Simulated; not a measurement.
**Cs2AgBiBr6: response to strain**

Start from Cs₂AgBiBr₆ (space group Fm-3m, No. 225; a = 11.187 Å). Axes: x, y, z lie along the cube axes.

Strains are applied to the cell and any free atomic positions relax; under biaxial strain the out-of-plane vector relaxes too.

Computed with PBEsol (plane waves to 420 eV, PAW, scalar-relativistic without spin-orbit coupling).

```json
[
 {"case": "base", "electron mass": "0.36 mₑ along k, 0.25 mₑ across (at L)", "ratio −ε⊥/ε∥": "–", "shortest interatomic distance": "275.3 pm"},
 {"case": "biaxial strain −2.50 %, plane normal [111], relaxed out of plane", "electron mass": "0.37 mₑ along k, 0.25 mₑ across (at L)", "ratio −ε⊥/ε∥": "1.25", "shortest interatomic distance": "273.2 pm"},
 {"case": "biaxial strain −1.88 %, plane normal [111], relaxed out of plane", "electron mass": "0.36 mₑ along k, 0.25 mₑ across (at L)", "ratio −ε⊥/ε∥": "1.24", "shortest interatomic distance": "273.7 pm"},
 {"case": "biaxial strain −1.25 %, plane normal [111], relaxed out of plane", "electron mass": "0.36 mₑ along k, 0.25 mₑ across (at L)", "ratio −ε⊥/ε∥": "1.22", "shortest interatomic distance": "274.2 pm"},
 {"case": "biaxial strain −0.63 %, plane normal [111], relaxed out of plane", "electron mass": "0.36 mₑ along k, 0.25 mₑ across (at L)", "ratio −ε⊥/ε∥": "–", "shortest interatomic distance": "274.7 pm"}
]
```

With Bi present, leaving out spin-orbit coupling can change the band edges. The levels and masses belong to the bands next to the band gap. Effective masses come from finite differences of ±0.01 Å⁻¹. Along k means along the line from Γ to the band edge. Stability against distortions was not tested.

The program is an electronic-structure code.
